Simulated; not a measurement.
ZrSiO4: pressure 30 GPa

Take ZrSiO$_{4}$ (space group I4_1/amd, No. 141; a = 6.6776 Å, c = 6.0239 Å) as the base.

Now apply this change: cell and atoms relaxed at a pressure of 30 GPa.

Computed with PBE, spin-orbit coupling left out, earlier PAW set. k-mesh 6×6×6 (Γ-centred); smearing 0.05 eV (Fermi–Dirac).

```tsv
quantity	base	changed	shift
volume per atom	11.19 Å³	9.99 Å³	-1.20 Å³
density	4.53 g/cm³	5.08 g/cm³	+0.543 g/cm³
lattice parameter a	6.678 Å	6.400 Å	-0.278 Å
c/a ratio	0.902	0.915	+0.013
enthalpy H = E + PV relative to the base's energy	–	+1.97 eV/atom	–
band gap (an upper bound: an edge found on the path is not a true extremum; both cells)	4.61 eV	5.26 eV	+0.657 eV
```

Load acts through the strain it causes; cell and atoms are relaxed under it. Stability against distortions was not tested. No other phases were tried under pressure.
